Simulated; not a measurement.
Take PtSe₂ in the CdI2 type structure (space group P-3m1, No. 164; a = 3.739 Å, c = 4.635 Å; layered; relaxed with 0.1 eV smearing) as the base. Axes: x lies along a and z along c of the hexagonal cell.

Method: PBEsol-D3(BJ), scalar-relativistic without spin-orbit coupling.

Before the change:

- Pressure: 0.0 GPa

One thing is altered: uniaxial strain ε_xx = −1.00 %, all other strain components held at zero; the atoms relax in the strained cell.

### Question
How does this affect the pressure and energy relative to the base?

### Answer
The pressure (mean of the normal stresses, compression positive) goes from zero to 1.2 GPa; the energy grows by 1.3 meV/atom.

Whether these cells are dynamically stable was not tested. All final runs are without spin polarisation.
